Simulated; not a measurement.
Ta2GaC: pressure series

Start from Ta2GaC (space group P6_3/mmc, No. 194; a = 3.095 Å, c = 13.490 Å; a cell from a computed database, its experimental status unchecked).

Cell and atoms are relaxed at each pressure.

The values are results of PBEsol (PAW, no SOC), not measurements.

| change | density | shortest interatomic distance |
|---|---|---|
| base | 13.17 g/cm³ | 2.164 Å |
| pressure −2 GPa | 13.04 g/cm³ | 2.169 Å |
| pressure −1 GPa | 13.10 g/cm³ | 2.166 Å |
| pressure 0.3 GPa | 13.19 g/cm³ | 2.164 Å |
| pressure 0.7 GPa | 13.21 g/cm³ | 2.163 Å |
| pressure 1.5 GPa | 13.26 g/cm³ | 2.161 Å |
| pressure 3 GPa | 13.35 g/cm³ | 2.158 Å |
| pressure 5 GPa | 13.47 g/cm³ | 2.154 Å |
| pressure 7.5 GPa | ___ | ___ |
| pressure 10 GPa | 13.75 g/cm³ | 2.144 Å |

Problem. What belongs in the blanks?

Solution. 
- pressure 7.5 GPa, density: 13.61 g/cm³
- pressure 7.5 GPa, shortest interatomic distance: 2.149 Å

Load acts through the strain it causes; cell and atoms are relaxed under it. Whether these cells are dynamically stable was not tested. Competing high-pressure phases were not computed. The final runs are not spin-polarised.
